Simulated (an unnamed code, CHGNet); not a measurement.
Equilibrium lattice constant a of cubic perovskite SrVO3: levels of theory against measurement

Reference value: 3.842 Å (measured, temperature not stated, no zero-point or thermal correction; as tabulated in Marks et al. (2021), arXiv:2103.05797).

Q: What do CHGNet-r²SCAN, LDA, PBE, rVV10, r²SCAN give, and how far is each from the reference?

A: 
```json
[
 {"level (code)": "CHGNet-r²SCAN (CHGNet)", "value (Å)": "3.854", "difference (%)": "+0.31"},
 {"level (code)": "LDA (unnamed code)", "value (Å)": "3.773", "difference (%)": "-1.80"},
 {"level (code)": "PBE (unnamed code)", "value (Å)": "3.858", "difference (%)": "+0.42"},
 {"level (code)": "rVV10 (unnamed code)", "value (Å)": "3.871", "difference (%)": "+0.75"},
 {"level (code)": "r²SCAN (unnamed code)", "value (Å)": "3.828", "difference (%)": "-0.36"}
]
```

The reference's temperature isn't stated, so close values are not ranked against it. Off by more than 1.25 % (a bound picked here): LDA (-1.80 %).

The measured value isn't corrected to a static lattice, so vibrations enter the comparison. A static lattice is as a rule a little smaller than the measured one. The crystal itself was run without spin with LDA, PBE, rVV10, r²SCAN. CHGNet-r²SCAN, LDA, PBE, rVV10, r²SCAN: the relaxation could not lower the start's symmetry, so the cell can be a saddle point above a distorted one. rVV10: the run has no spin polarisation, so it can have missed a magnetic state. Cutoffs and k meshes differ between the levels. The unnamed code's density-functional and Hartree–Fock values are scalar-relativistic unless marked +SOC, with PAW data made under PBE.

Machine-learned potentials (CHGNet-r²SCAN) are trained on DFT data, which may include these solids.

Differences are worked out from the printed values.

The unnamed code is a first-principles code.
